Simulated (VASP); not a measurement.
## BaHfO3: transverse stress against strain

BaHfO3 (cubic perovskite, Pm-3m, 14.833 Å³/atom and stress up to 0.20 GPa in the relaxed cell, cube axes along x, y and z) under an equal strain ε along x and y, with z held. PBE in VASP (plane waves, PAW), 600 eV, 8×8×8 Γ-centred mesh, Gaussian smearing 0.05 eV; ions are relaxed, or left where forces stay under 0.02 eV/Å, within the symmetry of each cell. Stress is positive for a compressed cell.

Here s stands for strain and y for stress zz.

| strain (%) | stress zz (GPa) |
|---|---|
| -1.00 | 1.50 |
| -0.50 | 0.64 |
| 0.00 | -0.20 |
| 0.50 | -1.00 |
| 1.00 | -1.77 |
| 2.00 | ? |

Problem. Using a straight line, estimate the missing y at s = 2.00 from the other rows, showing the fit.

Solution. Means: s 0, y -0.166. About the means, the sum of products is -4.0900 and the sum of squares of s is 2.5000; the slope is their ratio. Least squares gives y = -0.166 - 1.6360·s. Residuals (row less fit): 0.030, -0.012, -0.034, -0.016, 0.032; standard error 0.034 (degrees of freedom: 3). The slope gives the elastic constant 2C12 = 164 ± 2 GPa (± standard error of the fit, which holds the terms cut off). At the withheld row, y = -0.166 - 1.6360 × 2.0 = -3.438 GPa. The calculation gives -3.22 GPa, 0.218 GPa above the prediction (4.6 % of the range of y in the table with this row filled in). The row lies outside the fitted rows, so this is an extrapolation. From the scatter of the fitted rows alone, a prediction at this place has a standard error of 0.057 GPa, so the miss is 3.8 times that.

A polynomial of degree 2 through the 8 other runs of the series gives -3.22 there, so most of the miss is curvature that the fit leaves out. The primitive cell can neither tilt nor turn polar against its symmetry, as such crystals can under strain. Rows are the converged runs of the series near zero and its far end, less any whose ions stayed unrelaxed beside relaxed ones; series whose fitted rows scatter by over a few per cent of the range, as at a crossing or softening among them, aren't shown in this form. Most that stay on the fit to the last digits aren't either.
